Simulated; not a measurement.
We consider BaS3 (P-42₁m, No. 113), described by HSE06 (PAW).

Run with plane-wave cutoff 460 eV, 4×4×6 k mesh (along the axes of the cell as run), Fermi–Dirac smearing 0.01 eV, scalar-relativistic PAW data made under PBE.

Cell (measured lattice):

Space group P-42₁m (No. 113); a = b = 6.8710 Å, c = 4.1681 Å, α = β = γ = 90.00°

```tsv
atom	site	symmetry	x	y	z
Ba	2a	-4..	0.0000	0.0000	0.0000
S	2c	2.mm	0.0000	0.5000	0.2060
S	4e	..m	0.1797	0.3203	0.4760
```

What does this level give for the band gap?


- band gap = 2.48 eV

Note: cell and atoms aren't relaxed at this level (largest force component 0.23 eV/Å, pressure 0.4 GPa).

Spin–orbit coupling is not included.

Static lattice: no zero-point or thermal effects.

Cost on a shared machine: very roughly 12 core-minutes.
